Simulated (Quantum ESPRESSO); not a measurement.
**A self-consistent single point of ZnPd3 (I4/mmm, 4 atoms in the cell) with Quantum ESPRESSO**

Method of the run: PBEsol, PSlibrary ultrasoft (PBE) pseudopotentials (plane waves; Quantum ESPRESSO 7.5).

Input:

```fortran
&control
    calculation = 'scf'
    prefix = 'pwscf'
    outdir = './tmp'
    pseudo_dir = './'
    verbosity = 'high'
    tprnfor = .true.
    tstress = .true.
/
&system
    ibrav = 7
    celldm(1) = 7.38438829
    celldm(3) = 1.9574015073
    nat = 4
    ntyp = 2
    ecutwfc = 50
    ecutrho = 600
    occupations = 'smearing'
    smearing = 'gaussian'
    degauss = 0.0036749
    input_dft = 'pbesol'
/
&electrons
    conv_thr = 1.0d-10
    mixing_beta = 0.4
/
ATOMIC_SPECIES
Zn    65.3800  Zn.pbe-dn-rrkjus_psl.1.0.0.UPF
Pd   106.4200  Pd.pbe-n-rrkjus_psl.1.0.0.UPF
ATOMIC_POSITIONS crystal
Zn    0.00000000    0.00000000    0.00000000
Pd   -0.50000000    0.25000000    0.75000000
Pd   -0.50000000    0.75000000    0.25000000
Pd    0.00000000    0.50000000    0.50000000
K_POINTS automatic
8 8 8  0 0 0
```

Output (repeated stretches shortened):

```
     file Zn.pbe-dn-rrkjus_psl.1.0.0.UPF: wavefunction(s)  3D renormalized
     file Pd.pbe-n-rrkjus_psl.1.0.0.UPF: wavefunction(s)  4D renormalized
     G-vector sticks info
     --------------------
     sticks:   dense  smooth     PW     G-vecs:    dense   smooth      PW
     Sum        2859     953    321                97889    18829    3707

     bravais-lattice index     =            7
     lattice parameter (alat)  =       7.3844  a.u.
     unit-cell volume          =     394.0883 (a.u.)^3
     number of atoms/cell      =            4
     number of atomic types    =            2
     number of electrons       =        42.00
     number of Kohn-Sham states=           25
     kinetic-energy cutoff     =      50.0000  Ry
     charge density cutoff     =     600.0000  Ry
     scf convergence threshold =      1.0E-10
     mixing beta               =       0.4000
     number of iterations used =            8  plain     mixing
     Exchange-correlation= PBESOL
                           (   1   4  10   8   0   0   0)

     crystal axes: (cart. coord. in units of alat)
               a(1) = (   0.500000  -0.500000   0.978701 )
               a(2) = (   0.500000   0.500000   0.978701 )
               a(3) = (  -0.500000  -0.500000   0.978701 )

     reciprocal axes: (cart. coord. in units 2 pi/alat)
               b(1) = (  1.000000 -1.000000  0.000000 )
               b(2) = (  0.000000  1.000000  0.510881 )
               b(3) = ( -1.000000  0.000000  0.510881 )

     ./Zn.pbe-dn-rrkjus_psl.1.0.0.UPF
     Pseudo is Ultrasoft + core correction, Zval = 12.0
     Using radial grid of 1201 points,  6 beta functions with:
     Q(r) pseudized with 0 coefficients

     ./Pd.pbe-n-rrkjus_psl.1.0.0.UPF
     Pseudo is Ultrasoft + core correction, Zval = 10.0
     Using radial grid of 1235 points,  6 beta functions with:
     Q(r) pseudized with 0 coefficients

     atomic species   valence    mass     pseudopotential
     Zn               12.00    65.38000     Zn( 1.00)
     Pd               10.00   106.42000     Pd( 1.00)

     16 Sym. Ops., with inversion, found

     point group D_4h(4/mmm)
     there are 10 classes
   Cartesian axes

     site n.     atom                  positions (alat units)
         1        Zn     tau(   1) = (   0.0000000   0.0000000   0.0000000  )
         2        Pd     tau(   2) = (  -0.5000000   0.0000000   0.4893504  )
         3        Pd     tau(   3) = (   0.0000000   0.5000000   0.4893504  )
         4        Pd     tau(   4) = (   0.0000000   0.0000000   0.9787008  )

   Crystallographic axes

     site n.     atom                  positions (cryst. coord.)
         1        Zn     tau(   1) = (  0.0000000  0.0000000  0.0000000  )
         2        Pd     tau(   2) = ( -0.5000000  0.2500000  0.7500000  )
         3        Pd     tau(   3) = ( -0.5000000  0.7500000  0.2500000  )
         4        Pd     tau(   4) = (  0.0000000  0.5000000  0.5000000  )

     number of k points=    59  Gaussian smearing, width (Ry)=  0.0037
                       cart. coord. in units 2pi/alat
        k(    1) = (   0.0000000   0.0000000   0.0000000), wk =   0.0039062
        k(    2) = (  -0.1250000   0.0000000   0.0638602), wk =   0.0312500
        k(    3) = (  -0.2500000   0.0000000   0.1277203), wk =   0.0312500
   [... 56 lines left out ...]

     Dense  grid:    97889 G-vectors     FFT dimensions: (  72,  72,  72)

     Smooth grid:    18829 G-vectors     FFT dimensions: (  45,  45,  45)

     Initial potential from superposition of free atoms

     starting charge      41.9948, renormalised to      42.0000

     Self-consistent Calculation

     iteration #  1     ecut=    50.00 Ry     beta= 0.40
     Davidson diagonalization with overlap

---- Real-time Memory Report at c_bands before calling an iterative solver
           372 MiB given to the printing process from OS
           119 MiB allocation reported by mallinfo(arena+hblkhd)
------------------
     ethr =  1.00E-02,  avg # of iterations =  2.5

     Threshold (ethr) on eigenvalues was too large:
     Diagonalizing with lowered threshold

     Davidson diagonalization with overlap

---- Real-time Memory Report at c_bands before calling an iterative solver
           422 MiB given to the printing process from OS
           146 MiB allocation reported by mallinfo(arena+hblkhd)
------------------
     ethr =  5.55E-04,  avg # of iterations =  2.2

     total energy              =    -350.62761394 Ry
     estimated scf accuracy    <       0.30244941 Ry

     iteration #  2     ecut=    50.00 Ry     beta= 0.40
     Davidson diagonalization with overlap

---- Real-time Memory Report at c_bands before calling an iterative solver
           428 MiB given to the printing process from OS
           149 MiB allocation reported by mallinfo(arena+hblkhd)
------------------
     ethr =  7.20E-04,  avg # of iterations =  2.0

     total energy              =    -350.69294017 Ry
     estimated scf accuracy    <       0.06028050 Ry

     iteration #  3     ecut=    50.00 Ry     beta= 0.40
     Davidson diagonalization with overlap

---- Real-time Memory Report at c_bands before calling an iterative solver
           429 MiB given to the printing process from OS
           150 MiB allocation reported by mallinfo(arena+hblkhd)
------------------
     ethr =  1.44E-04,  avg # of iterations =  2.1

     total energy              =    -350.70337185 Ry
     estimated scf accuracy    <       0.01177898 Ry

   [... 8 blocks of this kind left out ...]

     iteration # 12     ecut=    50.00 Ry     beta= 0.40
     Davidson diagonalization with overlap

---- Real-time Memory Report at c_bands before calling an iterative solver
           438 MiB given to the printing process from OS
           154 MiB allocation reported by mallinfo(arena+hblkhd)
------------------
     ethr =  4.24E-12,  avg # of iterations =  1.1

     total energy              =    -350.70544412 Ry
     estimated scf accuracy    <          3.0E-10 Ry

     iteration # 13     ecut=    50.00 Ry     beta= 0.40
     Davidson diagonalization with overlap

---- Real-time Memory Report at c_bands before calling an iterative solver
           438 MiB given to the printing process from OS
           154 MiB allocation reported by mallinfo(arena+hblkhd)
------------------
     ethr =  7.10E-13,  avg # of iterations =  2.5

     End of self-consistent calculation

          k = 0.0000 0.0000 0.0000 (  2373 PWs)   bands (ev):

     5.3868   6.8197   6.8764   6.9580   7.0866   7.0866   9.0341   9.1998
     9.4110   9.9070   9.9070  10.4617  10.4617  10.8141  12.0536  12.3240
    12.4217  12.9809  12.9809  13.0092  13.8648  15.9646  19.9847  20.3750
    20.3751

     occupation numbers
     1.0000   1.0000   1.0000   1.0000   1.0000   1.0000   1.0000   1.0000
     1.0000   1.0000   1.0000   1.0000   1.0000   1.0000   1.0000   1.0000
     1.0000   1.0000   1.0000   1.0000   0.0000   0.0000   0.0000   0.0000
     0.0000

          k =-0.1250 0.0000 0.0639 (  2347 PWs)   bands (ev):

     5.6074   6.8642   6.9123   6.9760   7.0749   7.0786   8.9519   9.4266
     9.4335   9.7994   9.8839  10.5380  10.5705  10.7545  12.0349  12.3194
    12.4302  12.5071  12.8847  12.9041  13.7056  16.3193  18.4359  19.9209
    20.1852

     occupation numbers
     1.0000   1.0000   1.0000   1.0000   1.0000   1.0000   1.0000   1.0000
     1.0000   1.0000   1.0000   1.0000   1.0000   1.0000   1.0000   1.0000
     1.0000   1.0000   1.0000   1.0000   0.0001   0.0000   0.0000   0.0000
     0.0000

   [... 57 blocks of this kind left out ...]

     the Fermi energy is    13.5753 ev

!    total energy              =    -350.70544412 Ry
     estimated scf accuracy    <          6.2E-12 Ry
     smearing contrib. (-TS)   =      -0.00025964 Ry
     internal energy E=F+TS    =    -350.70518448 Ry

     The total energy is F=E-TS. E is the sum of the following terms:
     one-electron contribution =     -31.57020949 Ry
     hartree contribution      =      68.64165111 Ry
     xc contribution           =    -111.05473419 Ry
     ewald contribution        =    -276.72189191 Ry

     convergence has been achieved in  13 iterations

     Forces acting on atoms (cartesian axes, Ry/au):

     atom    1 type  1   force =     0.00000000    0.00000000   -0.00000000
   [... zero for the other atoms too ...]

     Total force =     0.000000     Total SCF correction =     0.000000

          total   stress  (Ry/bohr**3)                   (kbar)     P=      -42.82
  -0.00029750  -0.00000000  -0.00000000          -43.76       -0.00       -0.00
  -0.00000000  -0.00029750   0.00000000           -0.00      -43.76        0.00
  -0.00000000   0.00000000  -0.00027826           -0.00        0.00      -40.93

   JOB DONE.
```

The run converged in 13 iterations.

The starting cell comes from a database of computed structures (which also holds hypothetical and non-ambient phases and stackings), without a prior relaxation at this level. Spin polarisation is off. With a pressure of about -4 GPa the cell is away from its equilibrium volume at this level.

Cost on one core of a shared machine: roughly 90 s.
